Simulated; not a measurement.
H on the 1x1 (101) surface of tetragonal ZrO2 (a metastable polymorph) (cut with top plane O), one in a 2x1 cell, started at the site 'top O #2'

Level of theory: HSE06, at the PBE geometry and the start's symmetry (plane waves to 420 eV, PAW).

Model: 37-atom slab, 7.6 Å thick at the start under the adsorbate (thin: gaps and levels are the slab's own), 2x3x1 mesh, Fermi-Dirac 0.01 eV, dipole correction, single point; on the structure that PBE left under its start's symmetry; spin-polarised, ending with about 1.0 μB a cell; orders that need a larger cell were not tried, no spin-orbit, no U, no dispersion correction. The program's check for a lower electronic state was not made.

| Item | Result |
|---|---|
| energy of the end state, in which the adsorbate broke or entered a bond of the host, against ½ H2(g) at the same level | 1.32 eV |
| change of the step from the bottom to the top vacuum level, against the clean slab | -0.36 eV |
| height of the binding atom over the mean of the host atoms within 0.3 Å of the top one | 0.939 Å |
| magnetic moment of the cell | 1.00 μB |
| note | the adsorbate left its starting site by 0.5 Å |

A negative adsorption energy means that the adsorbate is more stable on the surface than in its reference.
